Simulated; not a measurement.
A structure of Ir-slab on ZrB2(0001), Zr-ended-slab (a run towards one local minimum of the spacing) (layers strained to one cell) off equilibrium:

```yaml
crystal:
  lattice:
    - [5.43177, 0.00000, 0.00000]
    - [-2.71589, 4.70405, 0.00000]
    - [0.00000, 0.00000, 34.53500]
  atoms:
    - { symbol: Zr, position: [0.00000, 0.00000, 0.26061] }
    - { symbol: Zr, position: [0.33333, 0.66667, 0.26061] }
    - { symbol: Zr, position: [0.66667, 0.33333, 0.26061] }
    - { symbol: Zr, position: [0.00000, 0.00000, 0.36253] }
    - { symbol: Zr, position: [0.33333, 0.66667, 0.36253] }
    - { symbol: Zr, position: [0.66667, 0.33333, 0.36253] }
    - { symbol: Zr, position: [0.00000, 0.00000, 0.46446] }
    - { symbol: Zr, position: [0.33333, 0.66667, 0.46446] }
    - { symbol: Zr, position: [0.66667, 0.33333, 0.46446] }
    - { symbol: B, position: [0.33333, 0.33333, 0.31157] }
    - { symbol: B, position: [0.66667, 0.00000, 0.31157] }
    - { symbol: B, position: [0.00000, 0.66667, 0.31157] }
    - { symbol: B, position: [0.33333, 0.00000, 0.31157] }
    - { symbol: B, position: [0.66667, 0.66667, 0.31157] }
    - { symbol: B, position: [0.00000, 0.33333, 0.31157] }
    - { symbol: B, position: [0.33333, 0.33333, 0.41349] }
    - { symbol: B, position: [0.66667, 0.00000, 0.41349] }
    - { symbol: B, position: [0.00000, 0.66667, 0.41349] }
    - { symbol: B, position: [0.33333, 0.00000, 0.41349] }
    - { symbol: B, position: [0.66667, 0.66667, 0.41349] }
    - { symbol: B, position: [0.00000, 0.33333, 0.41349] }
    - { symbol: Ir, position: [0.33333, 0.16667, 0.54681] }
    - { symbol: Ir, position: [0.33333, 0.66667, 0.54681] }
    - { symbol: Ir, position: [0.83333, 0.16667, 0.54681] }
    - { symbol: Ir, position: [0.83333, 0.66667, 0.54681] }
    - { symbol: Ir, position: [0.16667, 0.83333, 0.61100] }
    - { symbol: Ir, position: [0.16667, 0.33333, 0.61100] }
    - { symbol: Ir, position: [0.66667, 0.83333, 0.61100] }
    - { symbol: Ir, position: [0.66667, 0.33333, 0.61100] }
    - { symbol: Ir, position: [0.00000, 0.00000, 0.67520] }
    - { symbol: Ir, position: [0.00000, 0.50000, 0.67520] }
    - { symbol: Ir, position: [0.50000, 0.00000, 0.67520] }
    - { symbol: Ir, position: [0.50000, 0.50000, 0.67520] }
    - { symbol: Ir, position: [0.33333, 0.16667, 0.73940] }
    - { symbol: Ir, position: [0.33333, 0.66667, 0.73940] }
    - { symbol: Ir, position: [0.83333, 0.16667, 0.73940] }
    - { symbol: Ir, position: [0.83333, 0.66667, 0.73940] }
```

These are PBE+D3(BJ) (plane waves to 420 eV, PAW) values and carry that method's errors. Spin–orbit coupling is left out. Its k-point mesh 7×7×1, Fermi–Dirac width 0.05 eV. A dipole correction is on.

Problem. What forces act on the atoms (eV/Å, in the order given)?

Solution. 
```tsv
atom	Fx	Fy	Fz
Zr1	0.000	0.000	0.647
Zr2	0.000	0.000	0.655
Zr3	0.000	0.000	0.644
Zr4	0.000	0.000	-0.007
Zr5	0.000	0.000	-0.060
Zr6	0.000	0.000	-0.010
Zr7	0.000	0.000	1.247
Zr8	0.000	0.000	1.439
Zr9	0.000	0.000	1.209
B10	-0.002	0.003	-0.306
B11	-0.001	-0.004	-0.306
B12	0.004	0.001	-0.306
B13	0.001	-0.004	-0.306
B14	-0.004	0.001	-0.306
B15	0.002	0.003	-0.306
B16	-0.001	-0.002	0.256
B17	0.002	0.000	0.256
B18	-0.001	0.001	0.256
B19	-0.002	0.000	0.256
B20	0.001	0.001	0.256
B21	0.001	-0.002	0.256
Ir22	-0.139	-0.081	-1.424
Ir23	0.000	0.000	-0.542
Ir24	0.139	-0.081	-1.424
Ir25	0.000	0.161	-1.424
Ir26	-0.033	0.019	-0.165
Ir27	0.000	-0.038	-0.165
Ir28	0.033	0.019	-0.165
Ir29	0.000	0.000	0.170
Ir30	0.000	0.000	0.243
Ir31	0.003	0.002	0.286
Ir32	0.000	-0.004	0.286
Ir33	-0.003	0.002	0.286
Ir34	-0.011	-0.007	-0.345
Ir35	0.000	0.000	-0.392
Ir36	0.011	-0.007	-0.345
Ir37	0.000	0.013	-0.345
```
